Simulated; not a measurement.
## Input and output of a self-consistent single point for a (110) slab of AlAs (cut from a parent of space group no. 216; 16 atoms in the cell)

Computed with PBE, PAW files (plane waves).

Input as run:

Input:
```yaml
# AlAs
crystal:
  lattice:
    - [5.675800, 0.000000, 0.000000]
    - [0.000000, 8.026793, 0.000000]
    - [0.000000, 0.000000, 16.020100]
  atoms:
    - { symbol: Al, position: [-0.005197, 0.619345, 0.434126] }
    - { symbol: Al, position: [0.489200, 0.370772, 0.318407] }
    - { symbol: Al, position: [0.471999, 0.874757, 0.314357] }
    - { symbol: Al, position: [-0.001144, 0.132896, 0.437905] }
    - { symbol: Al, position: [-0.000677, 0.120019, 0.689018] }
    - { symbol: Al, position: [0.508530, 0.887280, 0.561596] }
    - { symbol: Al, position: [0.509807, 0.381013, 0.557078] }
    - { symbol: Al, position: [-0.000043, 0.621881, 0.685377] }
    - { symbol: As, position: [0.741281, 0.612854, 0.312800] }
    - { symbol: As, position: [0.254557, 0.871160, 0.440975] }
    - { symbol: As, position: [0.247999, 0.377903, 0.442176] }
    - { symbol: As, position: [0.760525, 0.131651, 0.313168] }
    - { symbol: As, position: [0.753200, 0.116883, 0.553962] }
    - { symbol: As, position: [0.258078, 0.372522, 0.690519] }
    - { symbol: As, position: [0.255585, 0.877201, 0.690473] }
    - { symbol: As, position: [0.756300, 0.631862, 0.558061] }
basis:
  ecutwfc: 420.0
kpoints:
  mp_grid: { grid: [3, 2, 1] }
hamiltonian:
  xc: pbe
  pseudopotentials: { paw: { folder: ./paw }, kind: paw }
efield:
  axis: 3
  dipole_correction: true
scf:
  occupations: { method: fermi_dirac, width: 0.1 }
output:
  forces: true
  eigenvalues: true
```

Output, abridged:

```
WARN dft: RAYON_NUM_THREADS=1 ignored (pool sized by the plan → 1); use --threads N
Pseudopotentials: kind: paw
Pseudopotential: Al, paw, valence charge 3
Pseudopotential: As, paw, valence charge 15
Crystal: 16 atoms, lattice volume = 729.851 Å³
Basis set: ecut = 420 eV, 14301 PW (Γ), exchange–correlation on 80×108×216 points (8 copies of the dense FFT grid, shifted against one another)
Bands: 88, of which v1, the nominal top of the filled ones, is band 72 counted from 1 (71 counted from 0)
Symmetry: 1 space group operations
Space group: P1 (ITA 1), of the structure as read, at distance tolerance 9.0e-5 Å
k-points: 4 of 6 (time reversal used)
Initial density: superposition of atomic densities (neutral atoms: chi_scale 0, normalization atom)
Initial wavefunctions: pseudopotential atomic-orbital guess
Eigensolver: davidson
Functional: x = pbe(κ = 0.804, μ = 0.2195149727645171), c = pbe(β = 0.06672455060314922)
SCF iter   1: F=—  HF=-43153.211226 eV  |F-HF|=—  |Δ(HF+E_count)|=         —  Δρ=2.98e-2  dr2=1.50e1  ethr=3.10e-3  p=0.000 e·Å  D=5.18e-6 V/Å  ΔV_dip=-0.00 eV  dr2_dipole=1.51e-3  V_vac-E_F(+/−)=5.99/6.00 eV  ⟨swp⟩=7.0  Hψ=1463  notcnv=0
all-band conjugate gradients solve this SCF's bands
efield: sawtooth ramp at fractional position 0.9517 (placed from the atoms, in the widest stretch of the axis that holds none …
preconditioner: auto → Resta (q_TF=auto, 2.082 Å⁻¹)
SCF iter   2: F=—  HF=-43149.708715 eV  |F-HF|=—  |Δ(HF+E_count)|=    3.50e0  Δρ=1.38e-2  dr2=1.94e0  ethr=3.10e-3  p=0.020 e·Å  D=4.94e-3 V/Å  ΔV_dip=-0.08 eV  dr2_dipole=6.64e-3  V_vac-E_F(+/−)=4.97/5.05 eV  ⟨swp⟩=4.0  Hψ=644  notcnv=0  defer=12
SCF iter   3: F=—  HF=-43149.296426 eV  |F-HF|=—  |Δ(HF+E_count)|=   4.12e-1  Δρ=4.70e-3  dr2=3.38e-1  ethr=1.35e-3  p=-0.050 e·Å  D=-1.25e-2 V/Å  ΔV_dip=0.20 eV  dr2_dipole=1.25e-1  V_vac-E_F(+/−)=4.80/4.60 eV  ⟨swp⟩=4.8  Hψ=699  notcnv=0  defer=12
SCF iter   4: F=—  HF=-43149.423271 eV  |F-HF|=—  |Δ(HF+E_count)|=   1.27e-1  Δρ=3.80e-3  dr2=1.74e0  ethr=2.35e-4  p=0.178 e·Å  D=4.41e-2 V/Å  ΔV_dip=-0.71 eV  dr2_dipole=1.51e0  V_vac-E_F(+/−)=4.09/4.80 eV  ⟨swp⟩=5.0  Hψ=527  notcnv=0  defer=12  recentre
SCF iter   5: F=—  HF=-43149.278166 eV  |F-HF|=—  |Δ(HF+E_count)|=   1.45e-1  Δρ=2.12e-3  dr2=1.03e-1  ethr=2.35e-4  p=-0.034 e·Å  D=-8.48e-3 V/Å  ΔV_dip=0.14 eV  dr2_dipole=6.20e-2  V_vac-E_F(+/−)=4.62/4.48 eV  ⟨swp⟩=3.8  Hψ=502  notcnv=0  defer=12
SCF iter   6: F=—  HF=-43149.277670 eV  |F-HF|=—  |Δ(HF+E_count)|=   4.96e-4  Δρ=5.68e-4  dr2=8.35e-3  ethr=7.13e-5  p=-0.003 e·Å  D=-7.44e-4 V/Å  ΔV_dip=0.01 eV  dr2_dipole=3.78e-3  V_vac-E_F(+/−)=4.48/4.47 eV  ⟨swp⟩=1.0  Hψ=357  notcnv=0  defer=12
SCF iter   7: F=—  HF=-43149.278921 eV  |F-HF|=—  |Δ(HF+E_count)|=   1.25e-3  Δρ=1.87e-4  dr2=3.91e-4  ethr=5.80e-6  p=0.006 e·Å  D=1.57e-3 V/Å  ΔV_dip=-0.03 eV  dr2_dipole=8.54e-6  V_vac-E_F(+/−)=4.42/4.44 eV  ⟨swp⟩=2.0  Hψ=391  notcnv=0  defer=12
SCF iter   8: F=—  HF=-43149.279259 eV  |F-HF|=—  |Δ(HF+E_count)|=   3.38e-4  Δρ=7.11e-5  dr2=6.87e-5  ethr=2.72e-7  p=0.007 e·Å  D=1.82e-3 V/Å  ΔV_dip=-0.03 eV  dr2_dipole=1.43e-5  V_vac-E_F(+/−)=4.41/4.44 eV  ⟨swp⟩=2.0  Hψ=561  notcnv=0  defer=12
SCF iter   9: F=—  HF=-43149.279334 eV  |F-HF|=—  |Δ(HF+E_count)|=   7.49e-5  Δρ=1.50e-5  dr2=2.95e-6  ethr=4.77e-8  p=0.007 e·Å  D=1.70e-3 V/Å  ΔV_dip=-0.03 eV  dr2_dipole=7.46e-8  V_vac-E_F(+/−)=4.41/4.43 eV  ⟨swp⟩=2.5  Hψ=554  notcnv=0  defer=12
SCF iter  10: F=—  HF=-43149.279336 eV  |F-HF|=—  |Δ(HF+E_count)|=   2.25e-6  Δρ=5.15e-6  dr2=3.03e-7  ethr=2.05e-9  p=0.007 e·Å  D=1.68e-3 V/Å  ΔV_dip=-0.03 eV  dr2_dipole=3.69e-8  V_vac-E_F(+/−)=4.40/4.43 eV  ⟨swp⟩=2.0  Hψ=588  notcnv=0  defer=12
SCF iter  11: F=—  HF=-43149.279337 eV  |F-HF|=—  |Δ(HF+E_count)|=   2.94e-7  Δρ=2.09e-6  dr2=1.15e-7  ethr=6.94e-11  p=0.007 e·Å  D=1.69e-3 V/Å  ΔV_dip=-0.03 eV  dr2_dipole=6.10e-9  V_vac-E_F(+/−)=4.40/4.43 eV  ⟨swp⟩=16.2  Hψ=1819  notcnv=0
SCF iter  12: F=-43149.279337 eV  HF=-43149.279337 eV  |F-HF|=8.88e-8  |Δ(HF+E_count)|=   1.74e-8  Δρ=1.00e-6  dr2=5.83e-8  ethr=6.94e-11  p=0.007 e·Å  D=1.70e-3 V/Å  ΔV_dip=-0.03 eV  dr2_dipole=4.23e-8  V_vac-E_F(+/−)=4.40/4.43 eV  ⟨swp⟩=4.5  [...]
WARN: efield: at this solve's end the planar-averaged density reaches 2.81e-4 e/Å³ inside the ramp window [0.8892, 0.1141] (bound 1e-5 e/Å³) …
SCF 1 converged in 12 iterations: F = -43149.279337 eV  dr2 = 5.83e-8
SCF converged after 12 iterations
Free energy (F): -43149.279337 eV
Harris-Foulkes:  -43149.279337 eV  (|F-HF|=8.88e-8)
Internal energy: -43149.238547 eV  (E = F + TS)
E sigma→0 (E₀):  -43149.258942 eV
Entropy (-TS):   -0.040790 eV (-2.549 meV/atom)
Fermi energy:    1.068734 eV
Dipole field:    D = 0.001555 V/Å  (p = 0.006272 e·Å, saw-weighted, corrected)
Work function:   Φ+ = withheld (plateau slope 2.9e-2 eV/Å)   Φ− = withheld (plateau slope 1.5e-2 eV/Å)
Levels:          The Fermi level and band energies are counted from a zero that moves with the ramp; work functions are not
Vacuum region:   at the solve's end the planar-averaged density reaches 2.81e-4 e/Å³ inside the ramp window [0.8892, 0.1141] (bound 1e-5 e/Å³)
--- Per-component energies (eV) ---
  E_band       = -2933.319826
  E_kinetic    = 950.399360
  E_local      = -48271.273855  (includes V_loc(G=0)·N_el)
  E_nonlocal   = -3065.103953
  E_hartree    = 24595.240489
  E_xc         = -856.299298
  E_vxc        = -811.598091  (∫ρ·V_xc dr)
  E_paw        = -19862.575970  (= ΣΔE_a)
  E_vpaw       = -926.239447  (= ΣTr[D̂ρ^β])
  E_aug_tail   = -0.000071  (compensation charges beyond the density's cutoff)
  E_efield     = 0.000005  (sawtooth field / dipole correction)
  E_vefield    = 0.005325  (∫n·V_field dr)
  E_ewald      = 3360.374746
  E_smearing   = -0.040790  (= −TS)
  E_closure    = 0.000000  (closes the sum)
  Σ components = -43149.279337   (vs F -43149.279337, Δ=0.00e0)
--- Forces (eV/Å), atoms counted from 1 ---
  atom   1  Al     0.12155263     0.52692158    -0.10007100
  atom   2  Al     1.21266624    -0.17886536     0.82479307
  atom   3  Al     2.11126431     0.02444471     0.71355296
  atom   4  Al     0.62761562    -0.66177080    -0.56627644
  atom   5  Al     0.78566515     0.34756891    -1.56839035
  atom   6  Al    -0.75207384    -1.13280440     0.45771881
  atom   7  Al     0.12343881    -0.34301866     1.02109926
  atom   8  Al     1.19482620     0.06453197    -1.13299177
  atom   9  As    -0.57903674     0.78219335    -1.32252652
  atom  10  As    -1.45607171     0.26225529    -0.57038848
  atom  11  As    -0.84223974    -0.15582571    -0.92424145
  atom  12  As    -0.98449573    -0.57241298    -1.38481137
  atom  13  As    -0.33112579     1.42316496     1.93211303
  atom  14  As    -0.29469303    -0.01023797     0.71763293
  atom  15  As    -0.18612121    -0.36077952     0.84413583
  atom  16  As    -0.75116296    -0.01536863     1.05875611
  max |Σ_I F_I| component: 1.05e-4 eV/Å
--- Band table (eV) ---
  k-point 0: bands = ["-34.0361", "-34.0314", "-34.0169", "-34.0071", "-34.0008", "-33.9663", "-33.9582", "-33.9500", "-33.9412", "-33.9334", "-33.9325", "-33.9272", "-33.9166", "-33.9094", "-33.9055", "-33.9046", "-33.8993", "-33.8915", "-33.8687", [...]
  k-point 1: bands = ["-34.0361", "-34.0314", "-34.0169", "-34.0071", "-34.0008", "-33.9663", "-33.9582", "-33.9500", "-33.9412", "-33.9333", "-33.9326", "-33.9272", "-33.9166", "-33.9094", "-33.9055", "-33.9046", "-33.8993", "-33.8915", "-33.8687", [...]
  k-point 2: bands = ["-34.0361", "-34.0314", "-34.0169", "-34.0071", "-34.0008", "-33.9663", "-33.9582", "-33.9500", "-33.9412", "-33.9334", "-33.9325", "-33.9272", "-33.9166", "-33.9094", "-33.9053", "-33.9048", "-33.8993", "-33.8915", "-33.8687", [...]
  k-point 3: bands = ["-34.0361", "-34.0314", "-34.0169", "-34.0071", "-34.0008", "-33.9663", "-33.9582", "-33.9500", "-33.9412", "-33.9333", "-33.9326", "-33.9272", "-33.9167", "-33.9094", "-33.9053", "-33.9048", "-33.8993", "-33.8915", "-33.8687", [...]
```

The run converged in 12 iterations.

The starting cell comes from a database of computed structures (which also holds hypothetical and non-ambient phases and stackings), without a prior relaxation at this level. The slab is cut from that crystal, and its faces are unrelaxed. Its atoms were displaced at random. Spin polarisation is off, though cut faces can carry moments; a gap of a slab can lie between surface states. Forces in this geometry exceed 1 eV/Å.
